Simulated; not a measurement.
## Worked sum: formation energy of Ti2C3 (Pm-3) from the elements

This concerns the formation energy of Ti2C3 (Pm-3) from the elements. Reaction: 3 C (graphite) + 2 Ti (hcp) → Ti2C3 (Pm-3). The sign is products less reactants. The value is per atom of the solid.

Ti2C3 (Pm-3), 20 atoms in the cell; this is a structure built by hand that this text hasn't matched to a measured one; spin state with PBE: run without spin. Conventional cell: a = 6.424 Å, b = 6.424 Å, c = 6.424 Å, α = 90.00°, β = 90.00°, γ = 90.00°.

Setting: static, neutral cells (PAW) whose structures rest at the PBE+D3(BJ) level. The program runs with its default PAW set. Other levels take these structures. The lattices are those relaxed with PBE+D3(BJ), so at other levels the solids can be strained, which adds to the spread. Larger cells are relaxed from a start prepared with the learned potential CHGNet, on a coarser mesh till forces fall under 0.03 eV/Å, which some starts already meet.

Total energies of the cells in eV, at zero smearing width. They compare only within one column; the weights balance every element.

```json
[
 {"cell": "Ti2C3 (Pm-3)", "atoms": "20", "weight": "+1", "PBE+D3(BJ)": "-22998.28358", "LDA": "-22501.81635"},
 {"cell": "C (graphite)", "atoms": "4", "weight": "−3", "PBE+D3(BJ)": "-1004.33912", "LDA": "-971.91362"},
 {"cell": "Ti (hcp)", "atoms": "2", "weight": "−4", "PBE+D3(BJ)": "-5000.56713", "LDA": "-4900.59266"}
]
```

PBE+D3(BJ): (-22998.28358) − 3 × (-1004.33912) − 4 × (-5000.56713) = 17.002 eV; dividing by 20 atoms gives 0.85 eV/atom.

LDA: (-22501.81635) − 3 × (-971.91362) − 4 × (-4900.59266) = 16.295 eV; dividing by 20 atoms gives 0.81 eV/atom.

What follows from the PBE+D3(BJ) value: A formula unit of Ti2C3 has 5 atoms, so it forms with 0.8501 × 5 = 4.250 eV, or 410.1 kJ/mol at 96.485 kJ/mol per eV.
